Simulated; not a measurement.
# A short convergence ladder for AgSnF₆ (P1, 8 atoms in the cell)

```yaml
crystal:
  lattice:
    - [5.14280, 0.00000, 0.00000]
    - [2.52786, 4.54952, 0.00000]
    - [0.08258, 2.64332, 5.00490]
  atoms:
    - { symbol: Ag, position: [0.00269, 0.99420, 0.00999], spin: 1.0 }
    - { symbol: Sn, position: [0.50000, 0.00000, 0.50000] }
    - { symbol: F, position: [0.56243, 0.56139, 0.72121] }
    - { symbol: F, position: [0.43757, 0.43861, 0.27879] }
    - { symbol: F, position: [0.74822, 0.83504, 0.26004] }
    - { symbol: F, position: [0.25178, 0.16496, 0.73996] }
    - { symbol: F, position: [0.11596, 0.14166, 0.26436] }
    - { symbol: F, position: [0.88404, 0.85834, 0.73564] }
```
(The spins are starting values, not results.)

Base method: PBEsol, default PAW files made with PBE (plane waves).

Base settings: basis.ecutwfc = 420 eV; kpoints.mp_grid.grid = 3 3 2; hamiltonian.xc = pbesol; hamiltonian.pseudopotentials = {kind: paw} (the program's default PAW files); magnetization.spin_polarized = true; scf.occupations.method = fermi_dirac; scf.occupations.width = 0.02 eV.

**The width of Fermi-Dirac smearing**

The mesh stays at the base's, so the ladder's end is converged at best in this setting alone.

Narrow widths need finer meshes than wide ones, so the last steps can hold mesh noise.

Pressure and forces are not tabulated.

The magnetic state is not the same in all runs: those at 0.2 eV and wider ended without a moment, the one at 0.1 eV with about 0.95 μB in the cell. So the step between these rows also holds the change of magnetic state.

| scf.occupations.width | free energy less the last step's (meV/atom) | energy extrapolated to zero width less the last step's (meV/atom) | net moment (μB/atom) |
|---|---|---|---|
| 1 eV | -342.40 | -29.12 | 0.000 |
| 0.5 eV | -101.00 | -14.08 | 0.000 |
| 0.2 eV | -13.82 | 5.77 | 0.000 |
| 0.1 eV | 0.00 | 0.00 | 0.119 |

Widest scf.occupations.width that holds the free energy within 5 meV/atom: not settled: the last two steps still differ by 14 meV/atom, over half the tolerance, so the ladder does not show it.

Widest scf.occupations.width that holds the net moment within 0.05 μB/atom: not settled: the last two steps still differ by 0.12 μB/atom, over half the tolerance, so the ladder does not show it.

Widest scf.occupations.width that holds the energy extrapolated to zero width within 2 meV/atom: not settled: the last two steps still differ by 5.8 meV/atom, over half the tolerance, so the ladder does not show it.

On the base run: the starting cell comes from a database of computed structures (which also holds hypothetical and non-ambient phases and stackings), without a prior relaxation at this level. Its lattice was rescaled by up to half a per cent. One atom was moved a little off its site on purpose. With one magnetic atom in the cell only a parallel order is possible. The program's pressure includes its estimate of the finite-basis (Pulay) stress.

Keys are those of the program.
